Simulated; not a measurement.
Structures of equal composition on the (100) surface of germanium: 1 pair of surface atoms bonded, Sn on one of 2 atoms of the third shell, H on every dangling bond; 1 pair of surface atoms bonded, Sn on one of 2 surface atoms, H on every dangling bond; 1 pair of surface atoms bonded, Sn on one of 2 atoms under the surface, H on every dangling bond. The slabs share one bottom face, and each structure is named by its start. These are constructed structures in small cells; real faces may alloy, dewet or reconstruct in larger ones, and not all known structures of the face are among them. Slabs of about 17 Å with all that they carry, Fermi-Dirac smearing of 0.025 eV. Bottom of the slabs: built like the top, H on every dangling bond, free. Relaxed from the named starts with such symmetry as they have, on meshes of like density; energies extrapolated to zero smearing; no spin-orbit coupling, no U. Spin-polarised runs, if any, are marked in brackets, and their order is one that fits the cell; the others ran without spin. Where a second, spin-polarised start was run, the lower counts.

Method: PBE (plane waves to 420 eV, PAW).

Task: Rank these by energy per 1x1 cell (lowest first), as PBE gives it.

Result: 1 pair of surface atoms bonded, Sn on one of 2 atoms of the third shell, H on every dangling bond (0.000 eV), 1 pair of surface atoms bonded, Sn on one of 2 atoms under the surface, H on every dangling bond (0.060 eV (like top atoms buckled by 0.4 Å)), 1 pair of surface atoms bonded, Sn on one of 2 surface atoms, H on every dangling bond (0.086 eV)
